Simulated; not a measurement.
cubic perovskite BaTiO3, (001) cell, strained to SrTiO3 (BaTiO3 held in this type, which need not be the stable form; untilted and non-polar, as the cell's symmetry holds it, where a distortion can lie lower; held in plane at the lattice of SrTiO3): strain -2.06 and -2.06 % in plane, +1.61 % along the normal after relaxing.

```xyz
5
Lattice="3.9365 0.0000 0.0000 0.0000 3.9365 0.0000 0.0000 0.0000 4.0840" Properties=species:S:1:pos:R:3 pbc="T T T"
Ba     0.0000     0.0000     0.0000
O      1.9682     1.9682     0.0000
Ti     1.9682     1.9682     2.0420
O      1.9682     0.0000     2.0420
O      0.0000     1.9682     2.0420
```

Values marked by level come from PBE (plane waves to 420 eV, PAW); r2SCAN (plane waves to 500 eV, PAW); PBE with spin-orbit coupling (plane waves to 420 eV, PAW); HSE06 (plane waves to 420 eV, PAW); HSE06 with spin-orbit coupling (plane waves to 420 eV, PAW). Geometries and values that name no level are of the first. Values not marked SOC have no spin–orbit coupling; the runs are not spin-polarised; PBE gaps are too small against experiment. Its k-point mesh 8×8×8, Fermi–Dirac width 0.01 eV. HSE06 ran on meshes of its own (5×5×5, 4×4×4); its edges and gaps are taken over the mesh and over extra points off it, mostly where PBE has its edges.

All levels ran on one geometry.

```csv
level,mesh,gap (eV),valence edge over the mean potential (eV),conduction edge (eV)
PBE,8×8×8,1.76,4.85,6.60
r2SCAN,8×8×8,2.11,4.53,6.64
HSE06,5×5×5,(withheld),(withheld),(withheld)
PBE+SOC,8×8×8,1.75,4.85,6.59
HSE06+SOC,4×4×4,(withheld),(withheld),(withheld)
```

Task: Fill in the missing entries.

Result: 
- HSE06, gap (eV): 3.17
- HSE06, valence edge over the mean potential (eV): 3.81
- HSE06, conduction edge (eV): 6.98
- HSE06+SOC, gap (eV): 3.14
- HSE06+SOC, valence edge over the mean potential (eV): 3.81
- HSE06+SOC, conduction edge (eV): 6.96
